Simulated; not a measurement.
Take BP in the zinc blende structure (space group F-43m, No. 216; a = 4.537 Å) as the base.

The other end (x = 1) is AlP in the zinc blende structure (space group F-43m, No. 216): 20.56 Å³/atom, gap 1.93 eV.

Computed with r2SCAN, no SOC.

Al replaces a fraction x of B; each row is one arrangement (x, atoms in the cell, starting space group or random), fully relaxed.

One change was made to it. Results:

```csv
quantity,base,after
"gap character (in this cell's own zone, which can be folded)",–,direct at Γ
mixing energy,–,+157 meV/atom
mean first-shell distances,–,"B–P 2.075 Å (end compound 1.964 Å), Al–P 2.352 Å (end compound 2.372 Å)"
```

Q: Name the change that was made.
(A) x(Al) = 0.25, 8 atoms, I-42m
(B) x(Al) = 0.75, 8 atoms, I-42m
(C) x(Al) = 0.5, 4 atoms, R3m
(D) x(Al) = 0.75, 8 atoms, Pmm2

A: D, x(Al) = 0.75, 8 atoms, Pmm2. For comparison, the mixing energy in the other runs: x(Al) = 0.25, 8 atoms, I-42m gives +0.209 eV/atom; x(Al) = 0.5, 4 atoms, R3m gives +0.317 eV/atom; x(Al) = 0.75, 8 atoms, I-42m gives +125 meV/atom.

These are small ordered cells, not random alloys; other orderings at the same x differ. Stability against distortions was not tested. k-point labels follow each cell's own Brillouin zone.
